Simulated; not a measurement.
Cubic perovskite CsCdCl₃, treated with HSE06 (PAW).

Numerical settings: plane-wave cutoff 460 eV, 6×6×6 k mesh, Fermi–Dirac smearing 0.01 eV, scalar-relativistic PAW data made under PBE.

Results at a series of volumes:

| V (Å³/atom) | E − E_lowest (meV/atom) |
|---|---|
| 28.030 | 8.34 |
| 28.768 | 1.99 |
| 29.590 | 0.00 |
| 30.243 | 1.73 |
| 30.981 | 6.70 |

Task: Estimate the bulk modulus and its pressure derivative from these points.

Result: V0 = 29.514 Å³/atom, B0 = 32.5 GPa, B′ = 4.9 (fit to the energies at full precision).

At ambient conditions CsCdCl₃ is a hexagonal perovskite; the cubic cell treated here is an idealised form.

Note: the relaxation could not lower the start's symmetry, so the cell can be a saddle point above a distorted one.

Spin–orbit coupling is not included.

Static lattice: no zero-point or thermal effects.

The result took roughly 25 core-minutes.
